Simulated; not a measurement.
Cell A: a supercell of 72 sites of AlN (wurtzite, P6₃mc) with Mn on an Al site (4 N at 1.92–1.98 Å), k-point mesh 3×3×2.
```yaml
crystal:
  lattice:
    - [9.39063, 0.00000, 0.00000]
    - [-4.69532, 8.13253, 0.00000]
    - [0.00000, 0.00000, 10.03608]
  atoms:
    - { symbol: Al, position: [0.22223, 0.11112, 0.24957] }
    - { symbol: Al, position: [0.11015, 0.22089, 0.49987] }
    - { symbol: N, position: [0.22207, 0.11081, 0.44029] }
    - { symbol: N, position: [0.11103, 0.22196, 0.18984] }
    - { symbol: Al, position: [0.22209, 0.11084, 0.74977] }
    - { symbol: Al, position: [0.11106, 0.22198, 0.99940] }
    - { symbol: N, position: [0.22214, 0.11094, 0.94036] }
    - { symbol: N, position: [0.11082, 0.22167, 0.69079] }
    - { symbol: Al, position: [0.22050, 0.44358, 0.24987] }
    - { symbol: Al, position: [0.11015, 0.55592, 0.49987] }
    - { symbol: N, position: [0.21159, 0.43913, 0.43974] }
    - { symbol: N, position: [0.11103, 0.55574, 0.18984] }
    - { symbol: Al, position: [0.21984, 0.44325, 0.74895] }
    - { symbol: Al, position: [0.11106, 0.55575, 0.99940] }
    - { symbol: N, position: [0.22287, 0.44477, 0.94003] }
    - { symbol: N, position: [0.11082, 0.55581, 0.69079] }
    - { symbol: Al, position: [0.22223, 0.77777, 0.24957] }
    - { symbol: Al, position: [0.11111, 0.88889, 0.49931] }
    - { symbol: N, position: [0.22207, 0.77793, 0.44029] }
    - { symbol: N, position: [0.11111, 0.88889, 0.19035] }
    - { symbol: Al, position: [0.22209, 0.77791, 0.74977] }
    - { symbol: Al, position: [0.11111, 0.88889, 0.99981] }
    - { symbol: N, position: [0.22214, 0.77786, 0.94036] }
    - { symbol: N, position: [0.11111, 0.88889, 0.69028] }
    - { symbol: Al, position: [0.55546, 0.11106, 0.25013] }
    - { symbol: Al, position: [0.44408, 0.22089, 0.49987] }
    - { symbol: N, position: [0.55519, 0.11093, 0.44052] }
    - { symbol: N, position: [0.44426, 0.22196, 0.18984] }
    - { symbol: Al, position: [0.55582, 0.11124, 0.74969] }
    - { symbol: Al, position: [0.44425, 0.22198, 0.99940] }
    - { symbol: N, position: [0.55576, 0.11122, 0.94039] }
    - { symbol: N, position: [0.44419, 0.22167, 0.69079] }
    - { symbol: Al, position: [0.55642, 0.44358, 0.24987] }
    - { symbol: Mn, position: [0.44444, 0.55556, 0.49881] }
    - { symbol: N, position: [0.56087, 0.43913, 0.43974] }
    - { symbol: N, position: [0.44444, 0.55556, 0.19286] }
    - { symbol: Al, position: [0.55675, 0.44325, 0.74895] }
    - { symbol: Al, position: [0.44444, 0.55556, 0.00069] }
    - { symbol: N, position: [0.55523, 0.44477, 0.94003] }
    - { symbol: N, position: [0.44444, 0.55556, 0.69046] }
    - { symbol: Al, position: [0.55642, 0.77950, 0.24987] }
    - { symbol: Al, position: [0.44408, 0.88985, 0.49987] }
    - { symbol: N, position: [0.56087, 0.78841, 0.43974] }
    - { symbol: N, position: [0.44426, 0.88897, 0.18984] }
    - { symbol: Al, position: [0.55675, 0.78016, 0.74895] }
    - { symbol: Al, position: [0.44425, 0.88894, 0.99940] }
    - { symbol: N, position: [0.55523, 0.77713, 0.94003] }
    - { symbol: N, position: [0.44419, 0.88918, 0.69079] }
    - { symbol: Al, position: [0.88894, 0.11106, 0.25013] }
    - { symbol: Al, position: [0.77778, 0.22222, 0.49903] }
    - { symbol: N, position: [0.88907, 0.11093, 0.44052] }
    - { symbol: N, position: [0.77778, 0.22222, 0.19077] }
    - { symbol: Al, position: [0.88876, 0.11124, 0.74969] }
    - { symbol: Al, position: [0.77778, 0.22222, 0.00009] }
    - { symbol: N, position: [0.88878, 0.11122, 0.94039] }
    - { symbol: N, position: [0.77778, 0.22222, 0.69026] }
    - { symbol: Al, position: [0.88894, 0.44454, 0.25013] }
    - { symbol: Al, position: [0.77911, 0.55592, 0.49987] }
    - { symbol: N, position: [0.88907, 0.44481, 0.44052] }
    - { symbol: N, position: [0.77804, 0.55574, 0.18984] }
    - { symbol: Al, position: [0.88876, 0.44418, 0.74969] }
    - { symbol: Al, position: [0.77802, 0.55575, 0.99940] }
    - { symbol: N, position: [0.88878, 0.44424, 0.94039] }
    - { symbol: N, position: [0.77833, 0.55581, 0.69079] }
    - { symbol: Al, position: [0.88888, 0.77777, 0.24957] }
    - { symbol: Al, position: [0.77911, 0.88985, 0.49987] }
    - { symbol: N, position: [0.88919, 0.77793, 0.44029] }
    - { symbol: N, position: [0.77804, 0.88897, 0.18984] }
    - { symbol: Al, position: [0.88916, 0.77791, 0.74977] }
    - { symbol: Al, position: [0.77802, 0.88894, 0.99940] }
    - { symbol: N, position: [0.88906, 0.77786, 0.94036] }
    - { symbol: N, position: [0.77833, 0.88918, 0.69079] }
```

Cell B: a supercell of 72 sites of AlN (wurtzite, P6₃mc) with one empty Al site amid 4 N; one empty N site amid 4 Al; Al off the lattice sites (4 N at 1.87–1.92 Å and 1 Mn at 2.19 Å); Mn off the lattice sites (4 Al at 2.19–2.31 Å and 3 N at 2.57 Å); the closest two of these centres are 0.8 Å apart, the farthest 3.0 Å, k-point mesh 3×3×2.
```yaml
crystal:
  lattice:
    - [9.39063, 0.00000, 0.00000]
    - [-4.69532, 8.13253, 0.00000]
    - [0.00000, 0.00000, 10.03608]
  atoms:
    - { symbol: Al, position: [0.22413, 0.11343, 0.25552] }
    - { symbol: Al, position: [0.11174, 0.22254, 0.50128] }
    - { symbol: N, position: [0.21909, 0.10726, 0.44535] }
    - { symbol: N, position: [0.11168, 0.22251, 0.19355] }
    - { symbol: Al, position: [0.21851, 0.10890, 0.75021] }
    - { symbol: Al, position: [0.10964, 0.22149, 0.00356] }
    - { symbol: N, position: [0.21648, 0.10795, 0.94042] }
    - { symbol: N, position: [0.11022, 0.22178, 0.69249] }
    - { symbol: Al, position: [0.22413, 0.44403, 0.25552] }
    - { symbol: Al, position: [0.11183, 0.55699, 0.50247] }
    - { symbol: N, position: [0.21909, 0.44516, 0.44535] }
    - { symbol: N, position: [0.11065, 0.55463, 0.19429] }
    - { symbol: Al, position: [0.21851, 0.44294, 0.75021] }
    - { symbol: Al, position: [0.11093, 0.55520, 0.00478] }
    - { symbol: N, position: [0.21648, 0.44186, 0.94042] }
    - { symbol: N, position: [0.11186, 0.55706, 0.69301] }
    - { symbol: Al, position: [0.22222, 0.77778, 0.25316] }
    - { symbol: Al, position: [0.11183, 0.88817, 0.50247] }
    - { symbol: N, position: [0.22222, 0.77778, 0.44318] }
    - { symbol: N, position: [0.11065, 0.88935, 0.19429] }
    - { symbol: Al, position: [0.22222, 0.77778, 0.75318] }
    - { symbol: Al, position: [0.11093, 0.88907, 0.00478] }
    - { symbol: N, position: [0.22222, 0.77778, 0.94463] }
    - { symbol: N, position: [0.11186, 0.88814, 0.69301] }
    - { symbol: Al, position: [0.55597, 0.11343, 0.25552] }
    - { symbol: Al, position: [0.44512, 0.22357, 0.50671] }
    - { symbol: N, position: [0.55484, 0.10726, 0.44535] }
    - { symbol: N, position: [0.44297, 0.21927, 0.18314] }
    - { symbol: Al, position: [0.55706, 0.10890, 0.75021] }
    - { symbol: Al, position: [0.43511, 0.20355, 0.98865] }
    - { symbol: N, position: [0.55814, 0.10795, 0.94042] }
    - { symbol: N, position: [0.44327, 0.21986, 0.70156] }
    - { symbol: Al, position: [0.55556, 0.44444, 0.14409] }
    - { symbol: Al, position: [0.44512, 0.55488, 0.50671] }
    - { symbol: Mn, position: [0.55556, 0.44444, 0.36211] }
    - { symbol: N, position: [0.44297, 0.55703, 0.18314] }
    - { symbol: Al, position: [0.55556, 0.44444, 0.74742] }
    - { symbol: Al, position: [0.43511, 0.56489, 0.98865] }
    - { symbol: N, position: [0.55556, 0.44444, 0.95272] }
    - { symbol: N, position: [0.44327, 0.55673, 0.70156] }
    - { symbol: Al, position: [0.55597, 0.77587, 0.25552] }
    - { symbol: Al, position: [0.44301, 0.88817, 0.50247] }
    - { symbol: N, position: [0.55484, 0.78091, 0.44535] }
    - { symbol: N, position: [0.44537, 0.88935, 0.19429] }
    - { symbol: Al, position: [0.55706, 0.78149, 0.75021] }
    - { symbol: Al, position: [0.44480, 0.88907, 0.00478] }
    - { symbol: N, position: [0.55814, 0.78352, 0.94042] }
    - { symbol: N, position: [0.44294, 0.88814, 0.69301] }
    - { symbol: Al, position: [0.88889, 0.11111, 0.25371] }
    - { symbol: Al, position: [0.77746, 0.22254, 0.50128] }
    - { symbol: N, position: [0.88889, 0.11111, 0.44312] }
    - { symbol: N, position: [0.77749, 0.22251, 0.19355] }
    - { symbol: Al, position: [0.88889, 0.11111, 0.75172] }
    - { symbol: Al, position: [0.77851, 0.22149, 0.00356] }
    - { symbol: N, position: [0.88889, 0.11111, 0.94316] }
    - { symbol: N, position: [0.77822, 0.22178, 0.69249] }
    - { symbol: Al, position: [0.88657, 0.44403, 0.25552] }
    - { symbol: Al, position: [0.77643, 0.55488, 0.50671] }
    - { symbol: N, position: [0.89274, 0.44516, 0.44535] }
    - { symbol: N, position: [0.78073, 0.55703, 0.18314] }
    - { symbol: Al, position: [0.89110, 0.44294, 0.75021] }
    - { symbol: Al, position: [0.79645, 0.56489, 0.98865] }
    - { symbol: N, position: [0.89205, 0.44186, 0.94042] }
    - { symbol: N, position: [0.78014, 0.55673, 0.70156] }
    - { symbol: Al, position: [0.88657, 0.77587, 0.25552] }
    - { symbol: Al, position: [0.77746, 0.88826, 0.50128] }
    - { symbol: N, position: [0.89274, 0.78091, 0.44535] }
    - { symbol: N, position: [0.77749, 0.88832, 0.19355] }
    - { symbol: Al, position: [0.89110, 0.78149, 0.75021] }
    - { symbol: Al, position: [0.77851, 0.89036, 0.00356] }
    - { symbol: N, position: [0.89205, 0.78352, 0.94042] }
    - { symbol: N, position: [0.77822, 0.88978, 0.69249] }
```

Cell C: a supercell of 72 sites of AlN (wurtzite, P6₃mc) with Mn off the lattice sites (3 N at 2.05 Å and 6 Al at 2.29–2.32 Å); an odd number of electrons, k-point mesh 3×3×2.
```
CELL_PARAMETERS angstrom
      9.39063     0.00000     0.00000
     -4.69532     8.13253     0.00000
      0.00000     0.00000    10.03608
ATOMIC_POSITIONS crystal
  Al 0.22164 0.10995 0.24785
  Al 0.11028 0.22181 0.49626
  N  0.22198 0.11063 0.43865
  N  0.10968 0.22151 0.19207
  Al 0.21627 0.09920 0.74121
  Al 0.10143 0.21738 0.00396
  N  0.21605 0.09877 0.94226
  N  0.10848 0.22090 0.68630
  Al 0.22164 0.44503 0.24785
  Al 0.11038 0.55628 0.49522
  N  0.22198 0.44468 0.43865
  N  0.11038 0.55629 0.19079
  Al 0.21627 0.45040 0.74121
  Al 0.10937 0.55730 0.00034
  N  0.21605 0.45061 0.94226
  N  0.10822 0.55844 0.68506
  Al 0.22275 0.77804 0.24852
  Al 0.11038 0.88743 0.49522
  N  0.22329 0.77831 0.43816
  N  0.11038 0.88742 0.19079
  Al 0.22211 0.77772 0.74865
  Al 0.10937 0.88541 0.00034
  N  0.22140 0.77737 0.93896
  N  0.10822 0.88311 0.68506
  Al 0.55646 0.11021 0.24943
  Al 0.44486 0.22181 0.49626
  N  0.55621 0.11045 0.43900
  N  0.44516 0.22151 0.19207
  Al 0.55572 0.11094 0.74842
  Al 0.44929 0.21738 0.00396
  N  0.55714 0.10952 0.93889
  N  0.44576 0.22090 0.68630
  Al 0.55672 0.44503 0.24785
  Al 0.44486 0.55639 0.49626
  N  0.55603 0.44468 0.43865
  N  0.44516 0.55699 0.19207
  Al 0.56747 0.45040 0.74121
  Al 0.44929 0.56524 0.00396
  N  0.56790 0.45061 0.94226
  N  0.44576 0.55819 0.68630
  Al 0.55646 0.77958 0.24943
  Al 0.44453 0.88893 0.49900
  N  0.55621 0.77909 0.43900
  N  0.44443 0.88888 0.18875
  Al 0.55572 0.77811 0.74842
  Al 0.44340 0.88837 0.99810
  N  0.55714 0.78095 0.93889
  N  0.44409 0.88871 0.68953
  Al 0.88708 0.11021 0.24943
  Al 0.77773 0.22213 0.49900
  N  0.88758 0.11045 0.43900
  N  0.77779 0.22224 0.18875
  Al 0.88856 0.11094 0.74842
  Al 0.77830 0.22327 0.99810
  N  0.88572 0.10952 0.93889
  N  0.77795 0.22257 0.68953
  Al 0.88862 0.44392 0.24852
  Al 0.77923 0.55628 0.49522
  N  0.88835 0.44337 0.43816
  N  0.77925 0.55629 0.19079
  Al 0.88894 0.44455 0.74865
  Al 0.78126 0.55730 0.00034
  N  0.88930 0.44527 0.93896
  N  0.78355 0.55844 0.68506
  Al 0.88862 0.77804 0.24852
  Al 0.77773 0.88893 0.49900
  N  0.88835 0.77831 0.43816
  N  0.77779 0.88888 0.18875
  Al 0.88894 0.77772 0.74865
  Al 0.77830 0.88837 0.99810
  N  0.88930 0.77737 0.93896
  N  0.77795 0.88871 0.68953
  Mn 0.33333 0.33333 0.86866
```

Computed with an electronic-structure code (plane waves, PAW), the program's default PAW set, cutoff 500 eV. The structures are at rest with PBE, within the held lattices; other levels are single points on them. Neutral cells; Fermi-Dirac smearing of at most 0.05 eV in the solids, energies taken to zero width. The lattices are those relaxed with PBE, so at other levels the solids can be strained. Larger cells are relaxed from a start prepared with the learned potential CHGNet, on a coarser mesh till forces fall under 0.03 eV/Å, which some starts already meet. No structure search was made; lower ones may exist. No Hubbard U is applied. Spin states are those reached from the starting moments, not proven ground states. No correction for cell size. A dispersion term ran beside these levels; it doesn't touch the electrons. Spin density integrated in a sphere around each atom; mean over the atoms, with the range where they differ.

Q: Rank these by size of the site moment on Mn (μB) (lowest first), as r2SCAN gives it.

A: B (1.95), C (2.14), A (3.13)

The program is a quantum-chemistry and plane-wave code.
